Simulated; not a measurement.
Band offset of BeTe/ZnSe (110) on ZnSe by the potential line-up, from a (110) superlattice of 6 layers of BeTe and 12 of ZnSe (both in the zinc blende type), in-plane lattice that of ZnSe; the cell holds Be6Te6Zn12Se12. Offsets are the edge of ZnSe less that of BeTe.

Values marked by level come from PBE (plane waves to 420 eV, PAW); HSE06 (plane waves to 420 eV, PAW). Geometries and values that name no level are of the first. Spin–orbit coupling is left out; with elements this heavy it can move edges by tenths of an eV. Its k-point mesh 6×4×1, Fermi–Dirac width 0.01 eV. HSE06 ran on meshes of its own (5×4×5); its edges and gaps are taken over the mesh and over extra points off it, mostly where PBE has its edges.

| quantity (eV) | BeTe | ZnSe |
|---|---|---|
| valence edge over the bulk's mean potential (HSE06) | 0.431 | 0.737 |
| conduction edge over the same (HSE06) | 3.077 | 2.991 |

In the superlattice the mean electrostatic potential energy in ZnSe lies -1.123 eV against that in BeTe (PBE).

Problem. Work out the offsets and the type of alignment.

Solution. Valence: 0.737 − (0.431) + (-1.123) = -0.817 eV. Conduction: 2.991 − (3.077) + (-1.123) = -1.209 eV. The junction is type II (staggered).
